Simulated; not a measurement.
System: L1₀ (CuAu-type) FePd. Method: PBE-D3(BJ) (PAW).

The run printed, among other lines:

```
Relaxation: its limit of steps is 80 (relax.max_steps)
Crystal: 2 atoms, lattice volume = 25.718 Å³
Basis set: ecut = 520 eV, 673 PW (Γ), exchange–correlation on 40×40×60 points (8 copies of the dense FFT grid, shifted against one another)
Bands: 23, of which v1, the nominal top of the filled ones, is band 17 counted from 1 (16 counted from 0)
Symmetry: 16 space group operations
Space group: P4/mmm (ITA 123), of the structure as read, at distance tolerance 3.0e-5 Å
k-points: 594 of 6400
Initial density: superposition of atomic densities (chi_scale 0.1, normalization cell)
Functional: x = pbe(κ = 0.804, μ = 0.2195149727645171), c = pbe(β = 0.06672455060314922)
SCF 1 converged in 12 iterations: F = -11454.403171 eV  dr2 = 7.21e-9
Crystal: 2 atoms, lattice volume = 25.718 Å³
Initial density: handed on by an earlier stage of this run
SCF 2 converged in 7 iterations: F = -11454.403171 eV  dr2 = 2.73e-12
SCF converged after 7 iterations
Magnetization: 3.2158 μB (18.6079 up, 15.3921 down)
Free energy (F): -11454.403171 eV
Internal energy: -11454.393639 eV  (E = F + TS)
E sigma→0 (E₀):  -11454.398405 eV
Fermi energy:    20.248658 eV
--- Forces (eV/Å), atoms counted from 1 ---
  atom   1  Fe    -0.00000000     0.00000000     0.00000000
  atom   2  Pd     0.00000000    -0.00000000    -0.00000000
--- Stress (GPa, compression-positive) ---
        8.396019      -0.000000       0.000000
       -0.000000       8.396019      -0.000000
        0.000000      -0.000000       8.403706
  P = ⅓ Tr σ = 8.3986 GPa (83.986 kbar)
```

Write an input file that could have produced this run (the log leaves some choices open).

One answer among several that fit: 
Input:
```yaml
crystal:
  lattice:
    - [2.6439162811, 0.0, 0.0]
    - [0.0, 2.6439162811, 0.0]
    - [0.0, 0.0, 3.6791116962]
  atoms:
    - { symbol: Fe, position: [0.0, 0.0, 0.0], spin: 3.0 }
    - { symbol: Pd, position: [0.5, 0.5, 0.5], spin: 0.0 }
basis:
  ecutwfc: 520
  ecutrho_ratio: 4
  xc_grid: 2
kpoints:
  mp_grid: { grid: [20, 20, 16] }
hamiltonian:
  xc: pbe
  dispersion: d3bj
  pseudopotentials: { kind: paw }
scf:
  occupations: { method: fermi_dirac, width: 0.05 }
output:
  forces: true
  stress: true
  eigenvalues: true
magnetization:
  spin_polarized: true
relax:
  f_tol: 0.004
  escape_saddle: false
  max_steps: 80
  cell: { stress_tol: 0.02, fix: [volume] }
```

The cell is one volume of an energy–volume scan, off the minimum.

It cost around 2.5 core-minutes (rough) of CPU time.

The program is a code for electronic structure.
